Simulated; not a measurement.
# How a calculation on a (111) slab of Cd (cut from a parent of space group no. 194; 20 atoms in the cell) responds to its settings

```yaml
crystal:
  lattice:
    - [5.43701, 0.00000, 0.00000]
    - [2.71850, 10.22116, 0.00000]
    - [0.00000, 0.00000, 17.37420]
  atoms:
    - { symbol: Cd, position: [0.79843, 0.86147, 0.35480] }
    - { symbol: Cd, position: [0.04254, 0.37326, 0.31012] }
    - { symbol: Cd, position: [0.83126, 0.12915, 0.28778] }
    - { symbol: Cd, position: [0.25382, 0.61736, 0.33246] }
    - { symbol: Cd, position: [0.31022, 0.83789, 0.44415] }
    - { symbol: Cd, position: [0.55433, 0.34968, 0.39948] }
    - { symbol: Cd, position: [0.34305, 0.10557, 0.37714] }
    - { symbol: Cd, position: [0.76561, 0.59379, 0.42181] }
    - { symbol: Cd, position: [0.82201, 0.81431, 0.53351] }
    - { symbol: Cd, position: [0.06612, 0.32610, 0.48883] }
    - { symbol: Cd, position: [0.85484, 0.08199, 0.46649] }
    - { symbol: Cd, position: [0.27740, 0.57020, 0.51117] }
    - { symbol: Cd, position: [0.33380, 0.79073, 0.62286] }
    - { symbol: Cd, position: [0.57791, 0.30252, 0.57818] }
    - { symbol: Cd, position: [0.36663, 0.05842, 0.55585] }
    - { symbol: Cd, position: [0.78919, 0.54663, 0.60052] }
    - { symbol: Cd, position: [0.84559, 0.76715, 0.71222] }
    - { symbol: Cd, position: [0.08970, 0.27894, 0.66754] }
    - { symbol: Cd, position: [0.87842, 0.03483, 0.64520] }
    - { symbol: Cd, position: [0.30098, 0.52305, 0.68988] }
```

Base run A: the program with revPBE, PAW files made with PBE, self-consistent single point.

Its settings: basis.ecutwfc = 420 eV; kpoints.mp_grid.grid = 4 2 1; hamiltonian.xc = revpbe; hamiltonian.pseudopotentials = {kind: paw} (the program's default PAW files); scf.occupations.method = cold; scf.occupations.width = 0.136 eV; efield.axis = 3; efield.dipole_correction = true.

The starting cell was generated: these elements placed on a structure prototype, without a prior relaxation; it need not be a known phase or ordering of this composition. The slab is cut from that crystal, and its faces are unrelaxed. Its lattice was rescaled in the plane by a random factor within 2.5 % of one.

A dash stands where there is no value to compare (another energy zero or no entropy term, no result, no spin, no clean gap, or a mesh too coarse for one). 

Run A gave: largest force (eV/Å) 0.471.

Runs:
- B: hamiltonian.dispersion: default → d3bj [revPBE-D3BJ]
- C: hamiltonian.dispersion: default → d3bjatm [revPBE-D3BJ-ATM]
- D: hamiltonian.dispersion: default → d4 [revPBE-D4]

Question: What does run D change against A?

Answer: The largest force goes from 0.471 to 0.306 eV/Å.

Question: What does run C change against A?

Answer: The largest force goes from 0.471 to 0.277 eV/Å.

Question: What does run B change against A?

Answer: The largest force goes from 0.471 to 0.277 eV/Å.

```tsv
run	largest force (eV/Å)	dispersion energy (eV/atom)
A	0.471	–
B	0.277	-0.598
C	0.277	-0.586
D	0.306	-0.495
```

Keys are those of the program.
